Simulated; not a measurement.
## A computed series for PtS2: response to strain

The reference is PtS₂ in the CdI2 type structure (space group P-3m1, No. 164; layered; relaxed with 0.1 eV smearing).

```yaml
crystal:
  lattice:
    - [3.55953, 0.00000, 0.00000]
    - [-1.77976, 3.08264, 0.00000]
    - [0.00000, 0.00000, 4.38247]
  atoms:
    - { symbol: Pt, position: [0.00000, 0.00000, 0.00000] }
    - { symbol: S, position: [0.33333, 0.66667, 0.27136] }
    - { symbol: S, position: [0.66667, 0.33333, 0.72864] }
```

Cartesian axes are those of the cell as printed.

Strains are applied to the cell and any free atomic positions relax; under biaxial strain the out-of-plane vector relaxes too.

Computed with PBEsol-D3(BJ), no spin-orbit coupling. This level pulls the layers far too close together: the c axis comes out much shorter than in real PtS₂, and the unstrained cell is a metal, where the real crystal is a semiconductor. The series describes this collapsed cell.

Notes on the quantities. pressure: mean of the normal stresses, compression positive.

```json
[
 {"change": "base", "pressure": "0.0 GPa", "shortest interatomic distance": "2.374 Å"},
 {"change": "biaxial strain −2.50 %, plane normal [001], relaxed out of plane", "pressure": "(withheld)", "shortest interatomic distance": "2.357 Å"},
 {"change": "biaxial strain −2.00 %, plane normal [001], relaxed out of plane", "pressure": "4.0 GPa", "shortest interatomic distance": "2.360 Å"},
 {"change": "biaxial strain −1.50 %, plane normal [001], relaxed out of plane", "pressure": "3.0 GPa", "shortest interatomic distance": "2.363 Å"},
 {"change": "biaxial strain −1.00 %, plane normal [001], relaxed out of plane", "pressure": "2.0 GPa", "shortest interatomic distance": "2.367 Å"},
 {"change": "biaxial strain −0.50 %, plane normal [001], relaxed out of plane", "pressure": "1.0 GPa", "shortest interatomic distance": "2.371 Å"},
 {"change": "biaxial strain +0.50 %, plane normal [001], relaxed out of plane", "pressure": "-1.0 GPa", "shortest interatomic distance": "2.378 Å"},
 {"change": "biaxial strain +1.00 %, plane normal [001], relaxed out of plane", "pressure": "-1.9 GPa", "shortest interatomic distance": "(withheld)"},
 {"change": "biaxial strain +1.50 %, plane normal [001], relaxed out of plane", "pressure": "-2.8 GPa", "shortest interatomic distance": "2.387 Å"},
 {"change": "biaxial strain +2.50 %, plane normal [001], relaxed out of plane", "pressure": "-4.6 GPa", "shortest interatomic distance": "2.395 Å"}
]
```

### Question
Some entries are withheld; estimate them.

### Answer

- biaxial strain −2.50 %, plane normal [001], relaxed out of plane, pressure: 5.0 GPa
- biaxial strain +1.00 %, plane normal [001], relaxed out of plane, shortest interatomic distance: 2.382 Å

No phonon test of stability was made. The final runs are not spin-polarised.
